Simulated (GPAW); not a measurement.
Band structure of the (101) slab of In (cut from a parent of space group no. 139; 6 atoms in the cell).

```
CELL_PARAMETERS angstrom
      3.30836     0.00000     0.00000
      0.00000     6.04606     0.00000
      0.00000     0.00000    21.45640
ATOMIC_POSITIONS crystal
  In 0.00000 0.95203 0.37285
  In 0.50000 0.45203 0.37285
  In 0.00000 0.65261 0.50000
  In 0.50000 0.15261 0.50000
  In 0.00000 0.35319 0.62715
  In 0.50000 0.85319 0.62715
```

Method: PBE, GPAW PAW datasets PBE (gpaw-data 1.0.1) (plane waves; GPAW).

Settings: mode = pw; ecut = 550 eV; xc = PBE; kpts = 5 3 1; mesh shift (steps) = 0 0 0; occupations.name = fermi-dirac; occupations.width = 0.1 eV; nbands = -10; convergence.forces = 0.001 eV/Å; symmetry.symmorphic = false; symmetry.tolerance = 0.0005; maxiter = 100; bandpath_npoints = 40.

The starting cell comes from a database of computed structures (which also holds hypothetical and non-ambient phases and stackings), without a prior relaxation at this level. The slab is cut from that crystal, and its faces are unrelaxed. Its lattice was rescaled in the plane by a random factor within 2.5 % of one.

Levels in eV from the Fermi level, bands 37 to 43:
| point | 37 | 38 | 39 | 40 | 41 | 42 | 43 |
|---|---|---|---|---|---|---|---|
| Γ | -2.50 | -2.02 | -1.20 | -0.74 | 0.89 | 2.16 | 2.77 |
| X | -0.51 | -0.51 | -0.36 | -0.36 | 0.49 | 0.49 | 0.96 |
| S | -2.45 | -2.45 | -0.73 | -0.73 | -0.69 | -0.69 | 2.50 |
| Y | -0.87 | -0.87 | 1.30 | 1.30 | 2.04 | 2.04 | 2.68 |

Bands cross the Fermi level along this path, so the cell is metallic at this level.
